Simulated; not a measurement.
## Pd: response to strain

The parent structure is Pd in the fcc (Cu type) structure (space group Fm-3m, No. 225; relaxed with 0.1 eV smearing).

```
Pd
1.0
    0.00000     1.97275     1.97275
    1.97275     0.00000     1.97275
    1.97275     1.97275     0.00000
Pd
1
Direct
  0.00000   0.00000   0.00000
```

Cartesian axes are those of the cell as printed.

Strains are applied to the cell and any free atomic positions relax; under biaxial strain the out-of-plane vector relaxes too.

Method: PBE (PAW, spin-orbit coupling left out).

Candidates:
(a) biaxial strain +2.00 %, plane normal [001], relaxed out of plane
(b) biaxial strain −0.50 %, plane normal [001], relaxed out of plane
(c) biaxial strain −2.00 %, plane normal [001], relaxed out of plane
(d) biaxial strain +2.50 %, plane normal [001], relaxed out of plane

Notes on the quantities. energy relative to the base: free energy F.

### Question
Order them by energy relative to the base, highest first.

### Answer
(d) biaxial strain +2.50 %, plane normal [001], relaxed out of plane (+6.6 meV/atom), (c) biaxial strain −2.00 %, plane normal [001], relaxed out of plane (+5.8 meV/atom), (a) biaxial strain +2.00 %, plane normal [001], relaxed out of plane (+4.4 meV/atom), (b) biaxial strain −0.50 %, plane normal [001], relaxed out of plane (+0.3 meV/atom)

No phonon test of stability was made. The final runs are not spin-polarised.
